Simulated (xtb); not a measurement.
xtb 6.7.1, GFN2-xTB: Nb(NtBu)(NEt2)3 (CC[N](CC)[Nb](=[N]C(C)(C)C)([N](CC)CC)[N](CC)CC), 60 atoms. The geometry is a generated start, not checked to be a minimum at this level.

```yaml
run_flags: --grad
method: GFN2-xTB
"--acc": 1 (default)
"--etemp (K)": 300 (default)
basis_functions: 129
valence_electrons: 128
```

Charge 0 and multiplicity 1 are set for this test and not shown to be the ground state.

One run each on 1 thread. Values of broydamp tried: 0.02, 0.05, 0.1, 0.2, 0.4 (default), 0.6, 0.8, 1.

Problem. Which value of broydamp needs the fewest SCC iterations, and what happens away from it?

Solution. Fewest SCC iterations: 0.1 with 20. The count rises to 42 at 1. All converge to one solution.

```tsv
broydamp	SCC iterations	end
0.02	39	same solution
0.05	31	same solution
0.1	20	same solution
0.2	22	same solution
0.4 (default)	35	same solution
0.6	36	same solution
0.8	41	same solution
1	42	same solution
```
